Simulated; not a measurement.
AlP (F-43m) under hydrostatic pressure: band gap by r2SCAN with spin-orbit coupling, rigid bands (plane waves, PAW). The unloaded cell, whose axes the loads refer to:

Space group F-43m (No. 216); a = b = c = 5.479 Å, α = β = γ = 90.00°

```
atom  site  symmetry       x       y       z
----  ----  --------  ------  ------  ------
Al      4a      -43m  0.0000  0.0000  0.0000
P       4c      -43m  0.2500  0.2500  0.2500
```
(The calculation used a cell of 2 atoms; values per cell refer to that cell.)

| hydrostatic pressure (GPa) | volume per atom (Å³) | band gap (eV) |
|---|---|---|
| -2 | 21.04 | 1.95 |
| 0 | 20.56 | 1.91 |
| 2 | 20.13 | ? |
| 10 | 18.75 | 1.73 |

Fit a straight line to band gap against the load over the rows given, and predict the row at 2 GPa.

The means are x̄ = 2.667 GPa and ȳ = 1.8633; Σ(x − x̄)(y − ȳ) = -1.507 and Σ(x − x̄)² = 82.67, so the slope is -18.2 meV per GPa, and the rows given lie within 1.9 meV of the line. At 2 GPa the line gives 1.88 eV; the calculation gives 1.87 eV, 0.29 % from it.

With all rows, what volume deformation potential dE_g/d ln V follows?

A line through E_g against ln V has the slope 1.9 eV, so the gap narrows under compression.

 Stresses and pressures are the targets of the relaxation. Gaps are resolved to about 0.01 eV. The structure type is held at every load. Geometry: cell and atoms relaxed with r2SCAN.
